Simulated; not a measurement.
(Ti,Ge)O2: TiGeO$_{4}$

A 24-atom cell of (Ti,Ge)O2 started in the anatase structure, site fractions Ti 0.500, Ge 0.500, short-range order +0.50 in the first shell of the mixed sites (0 is random, a negative value favours unlike neighbours), space group C2/m at the end, an ordered arrangement that its symmetry holds.

Methods: PBE (plane waves to 420 eV, PAW); PBE with spin-orbit coupling (plane waves to 420 eV, PAW); HSE06 (plane waves to 420 eV, PAW). Geometries and values that name no level are of the first. Values not marked SOC have no spin–orbit coupling; the runs are not spin-polarised; PBE gaps are too small against experiment. Its k-point mesh 5×3×3, Fermi–Dirac width 0.01 eV. HSE06 ran on meshes of its own (3×2×2); its edges and gaps are taken over the mesh and over extra points off it, mostly where PBE has its edges.

volume per atom: 11.29 Å³
O–Ti bonds: 1.953 Å on average, from 1.906 to 2.003 (24)
Ge–O bonds: 1.930 Å on average, from 1.910 to 1.954 (24)
PBE gap over the mesh and listed points off it: 2.67 eV
HSE06 gap (3×2×2 mesh): 4.32 eV
PBE+SOC gap on the 5×3×3 mesh: 2.73 eV (PBE without SOC on the same mesh: also 2.73 eV, so the coupling hardly changes the gap)

```xyz
24
Lattice="1.9038 -1.8956 -4.7253 -7.6149 0.0000 0.0001 0.0000 7.5380 0.0176" Properties=species:S:1:pos:R:3 pbc="T T T"
Ti    -3.8074     0.0502    -0.0239
Ti     0.0000     0.0502    -0.0239
Ge    -3.8074     3.8000     0.0041
Ge     0.0000     3.8000     0.0041
Ti    -1.9037    -0.0557    -2.3365
Ti    -5.7112    -0.0557    -2.3365
Ge    -1.9037     3.7324    -2.3469
Ge    -5.7112     3.7324    -2.3468
O     -1.9037     0.0472    -0.3943
O     -5.7111     0.0473    -0.3942
O     -1.9037     3.7627    -0.4327
O     -5.7111     3.7627    -0.4327
O     -1.9037     5.6216    -2.7300
O     -5.7112     5.6216    -2.7300
O     -1.9037     1.8770    -2.8000
O     -5.7111     1.8770    -2.8000
O      0.0000     3.7698    -1.9101
O     -3.8074     3.7698    -1.9100
O      0.0000    -0.0528    -1.9662
O     -3.8074    -0.0528    -1.9661
O     -1.9037     0.0153    -4.3381
O     -5.7111     0.0153    -4.3381
O     -1.9037     3.7599    -4.2681
O     -5.7111     3.7599    -4.2681
```
